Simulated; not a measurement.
wurtzite CdSe, (0001) cell, strained to ZnSe (held in plane at the lattice of ZnSe): strain -7.65 and -7.65 % in plane, +6.50 % along the normal after relaxing.

```
CELL_PARAMETERS angstrom
      4.04758     0.00000     0.00000
     -2.02379     3.50530     0.00000
      0.00000     0.00000     7.62013
ATOMIC_POSITIONS crystal
  Cd 0.33333 0.66667 0.01513
  Se 0.33333 0.66667 0.36087
  Cd 0.66667 0.33333 0.51513
  Se 0.66667 0.33333 0.86087
```

Levels used, each named beside its values: PBE (plane waves to 420 eV, PAW); r2SCAN (plane waves to 500 eV, PAW); PBE with spin-orbit coupling (plane waves to 420 eV, PAW); HSE06 (plane waves to 420 eV, PAW); HSE06 with spin-orbit coupling (plane waves to 420 eV, PAW). Geometries and values that name no level are of the first. Values not marked SOC have no spin–orbit coupling; PBE gaps are too small against experiment. Its k-point mesh 9×9×4, Fermi–Dirac width 0.01 eV. HSE06 ran on meshes of its own (6×6×3, 6×6×2); its edges and gaps are taken over the mesh and over extra points off it, mostly where PBE has its edges.

All levels ran on one geometry.

```
level       mesh    gap (eV)  valence edge over the mean potential (eV)  conduction edge (eV)
---------  -----  ----------  -----------------------------------------  --------------------
PBE        9×9×4        0.14                                       1.35                  1.48
r2SCAN     9×9×4        0.59                                       1.06                  1.65
HSE06      6×6×3  (withheld)                                 (withheld)            (withheld)
PBE+SOC    9×9×4  under 0.05                                          –                     –
HSE06+SOC  6×6×2  (withheld)                                 (withheld)            (withheld)
```

Problem. Some entries are withheld; supply them.

Solution. 
- HSE06, gap (eV): 1.03
- HSE06, valence edge over the mean potential (eV): 0.78
- HSE06, conduction edge (eV): 1.81
- HSE06+SOC, gap (eV): 0.88
- HSE06+SOC, valence edge over the mean potential (eV): 0.93
- HSE06+SOC, conduction edge (eV): 1.81
